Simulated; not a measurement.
# NiBr2 (R-3m, No. 166)

The numbers are results of PBE-D3(BJ) (PAW), not measurements.

Run with plane-wave cutoff 500 eV, spin-polarised start, scalar-relativistic PAW data made under PBE.

Cell (relaxed at this level):

```yaml
crystal:
  lattice:
    - [1.82016, 1.05087, 6.06422]
    - [-1.82016, 1.05087, 6.06422]
    - [0.00000, -2.10173, 6.06422]
  atoms:
    - { symbol: Ni, position: [0.00000, 0.00000, 0.00000] }
    - { symbol: Br, position: [0.25604, 0.25604, 0.25604] }
    - { symbol: Br, position: [0.74396, 0.74396, 0.74396] }
```

```yaml
equilibrium_volume_per_atom: 23.20 Å³/atom
lattice_constant_a: 3.640 Å
lattice_parameter_c: 18.193 Å
```

Note: the magnetic order was assumed, not searched for or taken from measurement.

Computed values are for the static lattice.

The program is a code for electronic structure.
